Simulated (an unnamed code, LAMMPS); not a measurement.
Amorphous Si, 512 atoms, melt quenched at 100 K/ps, density 0.99 of the crystal's

Cell 21.95 × 21.95 × 21.95 Å, Si512, 512 atoms. Prepared with modified Tersoff potential of Kumagai et al. (Si.tersoff.mod) in LAMMPS: melt at 3000 K, cooled from 1900 to 500 K at 100 K/ps at fixed volume, minimised. 

The numbers are results of PBE, support functions at accuracy medium on the grid of 420 eV (PAW; the unnamed code), not measurements.

Basis: localised support functions (accuracy medium) on a full density matrix. k-points: zone centre alone; occupations: Fermi-Dirac, 0.030 eV; spin polarisation not allowed. No spin-orbit coupling.

Geometry partly relaxed: the largest remaining force component is 0.736 eV/Å.

The energy over the perfect crystal(s), per atom is 0.247 eV/atom. The electronic character of the cell comes out as no gap resolved at this smearing, the coordination (neighbours within 2.822 Å) comes out as 0.8 % 3-fold, 89.8 % 4-fold, 8.6 % 5-fold, 0.8 % 6-fold and the Si-Si bonds, mean ± spread is 2.409 ± 0.080 Å. The bond angles, mean ± spread is 108.3° ± 15.1°. The pressure is -1.12 GPa and the cost of the final run is roughly 30 core-minutes, 14 SCF iterations, 10 GiB.
